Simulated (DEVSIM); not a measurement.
Structure: Pd/ZrO2/SiO2/p-Si capacitor, at 400 K.

```csv
layer (left to right),material,thickness (nm),Na (cm⁻³)
1,ZrO2,4.40,-
2,SiO2,0.760,-
3,Si,7300,6.2e15
```

Metal gate on the left, work function 5.2 eV. Fixed charge at the semiconductor interface 1e10 cm⁻² (in units of +e); no interface traps.

Constants are typed, rounded textbook-type inputs, not results; the design itself was drawn at random and stands for no fabricated device. Values at 300 K; Nc and Nv go as T^1.5, mobilities as T to minus their exponent, the gap by Varshni's rule with the affinity fixed.

```tsv
parameter	ZrO2	SiO2	Si
gap (eV)	5.7	9	1.124
affinity (eV)	2.6	0.9	4.05
permittivity	25	3.9	11.7
Nc (cm⁻³)	-	-	2.86e19
Nv (cm⁻³)	-	-	3.1e19
Varshni α (eV/K)	-	-	0.000473
Varshni β (K)	-	-	636
```

Simulated with DEVSIM: 1D Poisson equation in equilibrium, Boltzmann statistics, complete ionisation; no quantum confinement or tunnelling. Metal contacts follow the ideal Schottky-Mott rule: no Fermi-level pinning, no interface dipoles.

Base results: capacitance of the dielectric stack (μF/cm²) 2.39; threshold voltage (band bending 2φF) (V) 0.86; flat-band voltage (V) 0.36; minimum of the low-frequency capacitance (μF/cm²) 0.0415.

**Question.** What follows from this one change: interface trap density 0 → 1e+11 cm^-2 eV^-1?

**Answer.** capacitance of the dielectric stack little changed (2.39 μF/cm²); threshold voltage (band bending 2φF) little changed (0.86 V); flat-band voltage little changed (0.36 V); minimum of the low-frequency capacitance 0.0415 → 0.0570 μF/cm².

**Question.** What follows from this one change: gate work function 5.2 → 5.5 eV?

**Answer.** capacitance of the dielectric stack little changed (2.39 μF/cm²); threshold voltage (band bending 2φF) 0.86 → 1.16 V; flat-band voltage 0.36 → 0.66 V; minimum of the low-frequency capacitance little changed (0.0415 μF/cm²).

**Question.** What follows from this one change: ZrO2 thickness 0.0044 → 0.0053 μm?

**Answer.** capacitance of the dielectric stack 2.39 → 2.18 μF/cm²; threshold voltage (band bending 2φF) little changed (0.86 V); flat-band voltage little changed (0.36 V); minimum of the low-frequency capacitance little changed (0.0415 μF/cm²).

**Question.** What follows from this one change: substrate doping 6.2e+15 → 6.2e+14 cm^-3?

**Answer.** capacitance of the dielectric stack little changed (2.39 μF/cm²); threshold voltage (band bending 2φF) 0.86 → 0.77 V; flat-band voltage 0.36 → 0.44 V; minimum of the low-frequency capacitance 0.0415 → 0.0171 μF/cm².
